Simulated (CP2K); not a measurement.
# Worked example: self-consistent single point of HfO2 (P2_1/c, 12 atoms in the cell) in CP2K

Method of the run: PBEsol, GPW, DZVP-MOLOPT-SR-GTH basis, GTH-PBE potentials (GTH_POTENTIALS) in CP2K.

The input file:

```
&GLOBAL
  PROJECT calc
  RUN_TYPE ENERGY_FORCE
  PRINT_LEVEL MEDIUM
&END GLOBAL
&FORCE_EVAL
  METHOD Quickstep
  STRESS_TENSOR ANALYTICAL
  &DFT
    BASIS_SET_FILE_NAME BASIS_MOLOPT
    POTENTIAL_FILE_NAME GTH_POTENTIALS
    &QS
      METHOD GPW
      EPS_DEFAULT 1E-10
    &END QS
    &MGRID
      CUTOFF 500
      REL_CUTOFF 50
      NGRIDS 5
    &END MGRID
    &SCF
      SCF_GUESS ATOMIC
      EPS_SCF 1E-6
      MAX_SCF 100
      ADDED_MOS 16
      &DIAGONALIZATION
        ALGORITHM STANDARD
      &END DIAGONALIZATION
      &MIXING
        METHOD BROYDEN_MIXING
        ALPHA 0.4
        NBUFFER 8
        BETA 1
      &END MIXING
      &SMEAR ON
        METHOD GAUSSIAN
        SIGMA [eV] 0.05
      &END SMEAR
    &END SCF
    &KPOINTS
      SCHEME MONKHORST-PACK 3 3 3
    &END KPOINTS
    &XC
      &XC_FUNCTIONAL
        &PBE
          PARAMETRIZATION PBESOL
        &END PBE
      &END XC_FUNCTIONAL
    &END XC
    &PRINT
      &MO
        EIGENVALUES T
        OCCUPATION_NUMBERS T
        NDIGITS 8
        FILENAME mo
        &EACH
          QS_SCF 0
        &END EACH
        ADD_LAST NUMERIC
      &END MO
      &MULLIKEN ON
      &END MULLIKEN
    &END PRINT
  &END DFT
  &SUBSYS
    &CELL
      A 5.09418000 0.00000000 0.00000000
      B 0.00000000 5.15064000 0.00000000
      C -0.87616600 0.00000000 5.20295400
      PERIODIC XYZ
    &END CELL
    &COORD
      SCALED
      Hf       0.27614000     0.45806000     0.70791000
      Hf       0.72386000     0.54194000     0.29209000
      Hf       0.72386000     0.95806000     0.79209000
      Hf       0.27614000     0.04194000     0.20791000
      O        0.44800000     0.74253000     0.97858000
      O        0.55200000     0.25747000     0.02142000
      O        0.55200000     0.24253000     0.52142000
      O        0.44800000     0.75747000     0.47858000
      O        0.06836000     0.33076000     0.34625000
      O        0.93164000     0.66924000     0.65375000
      O        0.93164000     0.83076000     0.15375000
      O        0.06836000     0.16924000     0.84625000
    &END COORD
    &KIND Hf
      BASIS_SET DZVP-MOLOPT-SR-GTH-q12
      POTENTIAL GTH-PBE-q12
    &END KIND
    &KIND O
      BASIS_SET DZVP-MOLOPT-SR-GTH-q6
      POTENTIAL GTH-PBE-q6
    &END KIND
  &END SUBSYS
  &PRINT
    &FORCES ON
    &END FORCES
    &STRESS_TENSOR ON
    &END STRESS_TENSOR
  &END PRINT
&END FORCE_EVAL
```

Log, with long lists cut:

```
 GLOBAL| Method name                                                        CP2K
 GLOBAL| Project name                                                       calc
 GLOBAL| Run type                                                   ENERGY_FORCE

 CELL| Volume [angstrom^3]:                                           136.516602
 CELL| Vector a [angstrom]:       5.094     0.000     0.000   |a| =     5.094180
 CELL| Vector b [angstrom]:       0.000     5.151     0.000   |b| =     5.150640
 CELL| Vector c [angstrom]:      -0.876     0.000     5.203   |c| =     5.276210
 CELL| Angle (b,c), alpha [degree]:                                    90.000000
 CELL| Angle (a,c), beta  [degree]:                                    99.558801
 CELL| Angle (a,b), gamma [degree]:                                    90.000000
 CELL| Numerically orthorhombic:                                              NO
 CELL| Periodicity                                                           XYZ

 DFT| Spin restricted Kohn-Sham (RKS) calculation                            RKS
 DFT| Multiplicity                                                             1
 DFT| Number of spin states                                                    1
 DFT| Charge                                                                   0
 DFT| XC density smoothing                                                  NONE
 DFT| XC derivatives                                                          PW

 QS| Method:                                                                 GPW
 QS| Density plane wave grid type                        NON-SPHERICAL FULLSPACE
 QS| Number of grid levels:                                                    5
 QS| Density cutoff [a.u.]:                                                250.0
 QS| Multi grid cutoff [a.u.]: 1) grid level                               250.0
   [... lines left out ...]
 BRILLOUIN| Wavefunction type                                            COMPLEX
 BRILLOUIN| List of Kpoints [2 Pi/Bohr]                                       14
 BRILLOUIN| Number           Weight            X              Y              Z
 BRILLOUIN|     1           0.07407       -0.33333       -0.33333       -0.33333
 BRILLOUIN|     2           0.07407       -0.33333       -0.33333        0.00000
 BRILLOUIN|     3           0.07407       -0.33333       -0.33333        0.33333
   [... 11 lines left out ...]
 *******************************************************************************

 Extrapolation method: initial_guess

 Re-scaling the density matrix to get the right number of electrons
                  # Electrons              Trace(P)               Scaling factor
                           96                96.000                        1.000

 Number of electrons:                                                         96
 Number of occupied orbitals:                                                 48
 Number of molecular orbitals:                                                64

 Number of orbital functions:                                                208
 Number of independent orbital functions:                                    208
 SCF WAVEFUNCTION OPTIMIZATION

  Step     Update method      Time    Convergence         Total energy    Change
     1 NoMix/Diag. 0.40E+00      -     2.11814942      -326.0773765038 -3.26E+02
     2 Broy./Diag. 0.40E+00      -     0.28794779      -316.3039521566  9.77E+00
     3 Broy./Diag. 0.40E+00      -     0.06440157      -326.4849334518 -1.02E+01
     4 Broy./Diag. 0.40E+00      -     0.03954908      -326.0934177477  3.92E-01
     5 Broy./Diag. 0.40E+00      -     0.00976407      -325.2935562669  8.00E-01
     6 Broy./Diag. 0.40E+00      -     0.00334855      -325.6191357455 -3.26E-01
     7 Broy./Diag. 0.40E+00      -     0.00077666      -325.5852319634  3.39E-02
     8 Broy./Diag. 0.40E+00      -     0.00034204      -325.5951656339 -9.93E-03
     9 Broy./Diag. 0.40E+00      -     0.00013257      -325.6000402824 -4.87E-03
    10 Broy./Diag. 0.40E+00      -     0.00002696      -325.5960579167  3.98E-03
    11 Broy./Diag. 0.40E+00      -     0.00000388      -325.5963626847 -3.05E-04
    12 Broy./Diag. 0.40E+00      -     0.00000367      -325.5963982664 -3.56E-05
    13 Broy./Diag. 0.40E+00      -     0.00000052      -325.5964000601 -1.79E-06
  *** SCF run converged in    13 steps ***

  Electronic density on regular grids:        -95.9999999919        0.0000000081
  Core density on regular grids:               95.9999999929       -0.0000000071
  Total charge density on r-space grids:        0.0000000010
  Total charge density g-space grids:           0.0000000010

  Overlap energy of the core charge distribution:               0.00000005427023
  Self energy of the core charge distribution:               -622.36429959940847
  Core Hamiltonian energy:                                    156.57690064662211
  Hartree energy:                                             192.35074160205411
  Exchange-correlation energy:                                -52.15974276364268
  Smearing free energy correction:                              0.00000000000000
  Fermi energy:                                                 0.36122559011492

  Total energy:                                              -325.59640006010471
  Total energy (extrapolated to sigma->0):                   -325.59640006010471

                     Mulliken Population Analysis

 #  Atom  Element  Kind  Atomic population                           Net charge
       1     Hf       1         10.631277                              1.368723
       2     Hf       1         10.631277                              1.368723
       3     Hf       1         10.631276                              1.368724
       4     Hf       1         10.631277                              1.368723
       5     O        2          6.733043                             -0.733043
       6     O        2          6.733043                             -0.733043
       7     O        2          6.733043                             -0.733043
       8     O        2          6.733043                             -0.733043
       9     O        2          6.635681                             -0.635681
      10     O        2          6.635681                             -0.635681
      11     O        2          6.635681                             -0.635681
      12     O        2          6.635681                             -0.635681
   [... lines left out ...]
 FORCES|      3  2.01909372E-03 -6.80741122E-04 -1.44005440E-05   2.13081095E-03
 FORCES|      4 -2.01909765E-03  6.80739581E-04  1.44012926E-05   2.13081419E-03
 FORCES|      5  8.98174210E-04  2.94824442E-04 -4.06241477E-04   1.02891715E-03
 FORCES|      6 -8.98172797E-04 -2.94825646E-04  4.06242294E-04   1.02891658E-03
 FORCES|      7 -8.98170067E-04  2.94819370E-04  4.06238417E-04   1.02891087E-03
 FORCES|      8  8.98170349E-04 -2.94818698E-04 -4.06238713E-04   1.02891104E-03
 FORCES|      9  1.50704986E-03  2.01808039E-03  1.64697880E-03   3.00938315E-03
 FORCES|     10 -1.50704778E-03 -2.01807950E-03 -1.64697819E-03   3.00938118E-03
 FORCES|     11 -1.50704383E-03  2.01807261E-03 -1.64696815E-03   3.00936908E-03
 FORCES|     12  1.50704593E-03 -2.01807132E-03  1.64696883E-03   3.00936964E-03
 FORCES| Sum     9.21482682E-12 -1.18941862E-11  1.09774065E-11
 FORCES| Total atomic force                                       1.86249336E-11

 STRESS| Analytical stress tensor [bar]
 STRESS|                        x                   y                   z
 STRESS|      x       -4.02265800067E+04   1.59857247172E-03  -2.31186067852E+02
 STRESS|      y        1.59857247172E-03  -3.83149010929E+04   7.32834224207E-03
 STRESS|      z       -2.31186067852E+02   7.32834224207E-03  -4.02231673754E+04
 STRESS| 1/3 Trace                                            -3.95882161583E+04
```

The run converged in 13 iterations.

The starting cell comes from a database of computed structures (which also holds hypothetical and non-ambient phases and stackings), without a prior relaxation at this level. Values carry the incompleteness of an atom-centred basis. The potentials were made for another functional than the one used. With a pressure of about -4 GPa the cell is away from its equilibrium volume at this level.

Cost on one core of a shared machine: roughly 70 s.
